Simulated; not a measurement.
A set of related cells and their work function (top / bottom face where they differ).

Cell A: a sheet of composition Be2 laid out as a (0001) plane of Be (hcp, P6₃/mmc), 2 atoms, hexagonal cell of 2.26 Å (4.4 Å²), symmetry P-3m1, 1.9 Å thick under 16 Å of vacuum, in-plane vectors held at the crystal's; planes from bottom to top: Be × 2; all atoms within 0.5 Å of the crystal's sites, so no reconstruction; a model cell; spin state with PBE: run without spin, k-point mesh 23×23×1.
```xyz
2
Lattice="2.2641 0.0000 0.0000 1.1321 1.9608 0.0000 0.0000 0.0000 17.7689" Properties=species:S:1:pos:R:3 pbc="T T T"
Be     2.2641     1.3072     7.9534
Be     0.0000     0.0000     9.8155
```

Cell B: a slab of Be (hcp, P6₃/mmc) cut along (0001), 4 atoms, hexagonal cell of 2.26 Å (4.4 Å²), symmetry P-3m1, 5.5 Å thick under 16 Å of vacuum, in-plane vectors held at the crystal's; planes from bottom to top: Be × 4; all atoms within 0.5 Å of the crystal's sites, so no reconstruction; spin state with PBE: run without spin, k-point mesh 23×23×1.
```yaml
crystal:
  lattice:
    - [2.26413, 0.00000, 0.00000]
    - [1.13207, 1.96080, 0.00000]
    - [0.00000, 0.00000, 21.30666]
  atoms:
    - { symbol: Be, position: [0.66667, 0.66667, 0.37109] }
    - { symbol: Be, position: [0.00000, 0.00000, 0.45745] }
    - { symbol: Be, position: [0.66667, 0.66667, 0.54255] }
    - { symbol: Be, position: [0.00000, 0.00000, 0.62891] }
```

Cell C: a slab of Be (hcp, P6₃/mmc) cut along (0001), 16 atoms, hexagonal cell of 2.26 Å (4.4 Å²), symmetry P-3m1, 26.9 Å thick under 16 Å of vacuum, in-plane vectors held at the crystal's; planes from bottom to top: Be × 16; all atoms within 0.5 Å of the crystal's sites, so no reconstruction; spin state with PBE: run without spin, k-point mesh 23×23×1.
```yaml
crystal:
  lattice:
    - [2.26413, 0.00000, 0.00000]
    - [1.13207, 1.96080, 0.00000]
    - [0.00000, 0.00000, 42.53328]
  atoms:
    - { symbol: Be, position: [0.66667, 0.66667, 0.18396] }
    - { symbol: Be, position: [0.00000, 0.00000, 0.22701] }
    - { symbol: Be, position: [0.66667, 0.66667, 0.26932] }
    - { symbol: Be, position: [0.00000, 0.00000, 0.31143] }
    - { symbol: Be, position: [0.66667, 0.66667, 0.35337] }
    - { symbol: Be, position: [0.00000, 0.00000, 0.39528] }
    - { symbol: Be, position: [0.66667, 0.66667, 0.43717] }
    - { symbol: Be, position: [0.00000, 0.00000, 0.47906] }
    - { symbol: Be, position: [0.66667, 0.66667, 0.52094] }
    - { symbol: Be, position: [0.00000, 0.00000, 0.56283] }
    - { symbol: Be, position: [0.66667, 0.66667, 0.60472] }
    - { symbol: Be, position: [0.00000, 0.00000, 0.64663] }
    - { symbol: Be, position: [0.66667, 0.66667, 0.68857] }
    - { symbol: Be, position: [0.00000, 0.00000, 0.73068] }
    - { symbol: Be, position: [0.66667, 0.66667, 0.77299] }
    - { symbol: Be, position: [0.00000, 0.00000, 0.81604] }
```

Computed with an electronic-structure code (plane waves, PAW), the program's default PAW set, cutoff 420 eV. The structures are at rest with PBE, within the held lattices. Neutral cells; Fermi-Dirac smearing of at most 0.10 eV in the solids, energies taken to zero width. No structure search was made; lower ones may exist. Values are for these cell sizes. A dispersion term ran beside these levels; it doesn't touch the electrons. Vacuum level less Fermi level; the slabs are metallic.

Question: Predict the work function (top / bottom face where they differ) (eV) of each cell with PBE.

Answer: 
```json
[
 {"cell": "A", "PBE": "5.11"},
 {"cell": "B", "PBE": "5.32"},
 {"cell": "C", "PBE": "5.29"}
]
```

With PBE the top face's value is lowest for A and highest for B.

The program is a first-principles code.
